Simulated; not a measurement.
Consider this model of amorphous In20O30. The frame is taken from the quench, at a set temperature of 300 K (mean kinetic temperature of the stretch 330 K), run with the CHGNet potential and a short-range wall. O atoms were pushed apart under 1.9 Å during the dynamics, to hinder bonds among them. The volume is set by the preparation, not predicted. It is a model cell: composition and starting density were chosen by hand, and all elements were melted together. Levels lie close to the Fermi energy in this frame, and no moments were tried. The stretch lasted under a few ps.

```
CELL_PARAMETERS angstrom
      9.14345     0.00000     0.00000
      0.00000     9.14345     0.00000
      0.00000     0.00000     9.14345
ATOMIC_POSITIONS crystal
  In 0.20116 0.20604 0.19342
  In 0.96936 0.92790 0.02132
  In 0.70170 0.97513 0.80594
  In 0.63884 0.62492 0.94330
  In 0.40732 0.13004 0.51870
  In 0.70158 0.41569 0.58735
  In 0.81799 0.95732 0.44695
  In 0.43696 0.76070 0.62019
  In 0.19466 0.85779 0.36374
  In 0.08155 0.08846 0.62455
  In 0.01749 0.67009 0.75818
  In 0.89456 0.61890 0.32427
  In 0.84580 0.26174 0.28900
  In 0.53300 0.92554 0.20893
  In 0.88972 0.30193 0.91374
  In 0.47148 0.53053 0.31240
  In 0.29457 0.39875 0.81554
  In 0.51927 0.25128 0.05013
  In 0.33316 0.95819 0.91625
  In 0.14397 0.46042 0.50195
  O  0.29362 0.99285 0.69525
  O  0.46074 0.46730 0.94310
  O  0.77116 0.47820 0.80253
  O  0.29560 0.20274 0.96568
  O  0.59724 0.22001 0.61785
  O  0.90524 0.08548 0.80709
  O  0.95588 0.82959 0.25363
  O  0.65763 0.90004 0.59802
  O  0.30555 0.94476 0.14523
  O  0.82694 0.77917 0.88875
  O  0.98675 0.14597 0.10063
  O  0.73309 0.33477 0.08721
  O  0.13017 0.81448 0.91455
  O  0.54316 0.57637 0.52232
  O  0.42645 0.91304 0.41988
  O  0.25506 0.62024 0.35069
  O  0.24311 0.28312 0.61716
  O  0.73065 0.46012 0.34789
  O  0.57103 0.03417 0.98552
  O  0.49945 0.79375 0.86008
  O  0.17847 0.08699 0.39973
  O  0.59995 0.69470 0.17132
  O  0.06651 0.44701 0.86432
  O  0.89816 0.17479 0.50364
  O  0.01410 0.85644 0.56281
  O  0.04732 0.37702 0.29932
  O  0.93296 0.55411 0.55687
  O  0.71545 0.05670 0.26705
  O  0.40453 0.30572 0.26050
  O  0.23781 0.58831 0.67301
```

These are PBE, scalar-relativistic without spin-orbit coupling (plane waves to 420 eV, PAW) values and carry that method's errors. Sampling: the zone centre alone; Fermi-Dirac width 0.02 eV; no spin polarisation. One k-point is coarse where levels lie close to the Fermi energy, as here: forces can move by some tenths of an eV/Å on a denser mesh.

Question: What static pressure (without the ions' kinetic part) does the frame have on this sampling and cutoff?

Answer: -4.95 GPa

Question: What forces act on the atoms?

Answer: 
| atom | Fx | Fy | Fz |
|---|---|---|---|
| In1 | -0.87 | -0.02 | -0.28 |
| In2 | -0.15 | -0.14 | 0.20 |
| In3 | -0.42 | -0.98 | -0.66 |
| In4 | -0.17 | -0.25 | 0.03 |
| In5 | 0.23 | 0.08 | 0.51 |
| In6 | 0.65 | 1.06 | 0.26 |
| In7 | 0.51 | -0.17 | 0.59 |
| In8 | 0.51 | -0.10 | 0.60 |
| In9 | -0.30 | -0.77 | -0.64 |
| In10 | -0.22 | -0.53 | 0.27 |
| In11 | 0.09 | -0.06 | 0.11 |
| In12 | -0.02 | -0.51 | 0.44 |
| In13 | -0.16 | -0.60 | -1.09 |
| In14 | 0.29 | -1.02 | -0.47 |
| In15 | 0.54 | 0.38 | 0.31 |
| In16 | 0.47 | 0.61 | -0.89 |
| In17 | -1.47 | 0.40 | 0.11 |
| In18 | 0.16 | 1.52 | -0.15 |
| In19 | -0.47 | -0.56 | 0.13 |
| In20 | 0.08 | 0.34 | -0.82 |
| O21 | 0.41 | -0.07 | -0.90 |
| O22 | 0.99 | -0.52 | 0.74 |
| O23 | -0.61 | -0.08 | -0.15 |
| O24 | 0.23 | -0.02 | 0.35 |
| O25 | -1.00 | -0.51 | -0.01 |
| O26 | 0.43 | 0.62 | 0.45 |
| O27 | 0.15 | -0.57 | 0.20 |
| O28 | -0.12 | -0.33 | 0.22 |
| O29 | 0.03 | 0.37 | 0.63 |
| O30 | -0.26 | 0.27 | 0.51 |
| O31 | 0.36 | 0.02 | 0.24 |
| O32 | 0.23 | -0.29 | -0.61 |
| O33 | 0.31 | 0.18 | -0.22 |
| O34 | -0.58 | 0.44 | 0.83 |
| O35 | -0.22 | -0.52 | 0.50 |
| O36 | -0.25 | 0.55 | 0.18 |
| O37 | -0.20 | -0.25 | -0.19 |
| O38 | 0.02 | -0.29 | 0.34 |
| O39 | -0.29 | 0.64 | 0.32 |
| O40 | -0.26 | -0.24 | -1.90 |
| O41 | 0.53 | 0.10 | -0.20 |
| O42 | -0.30 | -0.05 | 0.39 |
| O43 | -0.25 | -0.30 | 0.29 |
| O44 | -0.41 | -0.14 | -0.16 |
| O45 | 0.26 | 0.80 | -0.45 |
| O46 | 0.40 | 0.75 | -0.05 |
| O47 | 0.12 | 0.04 | -0.57 |
| O48 | -0.33 | -0.35 | 0.39 |
| O49 | 0.67 | -0.04 | 0.10 |
| O50 | 0.65 | 1.10 | 0.17 |
(forces in eV/Å)
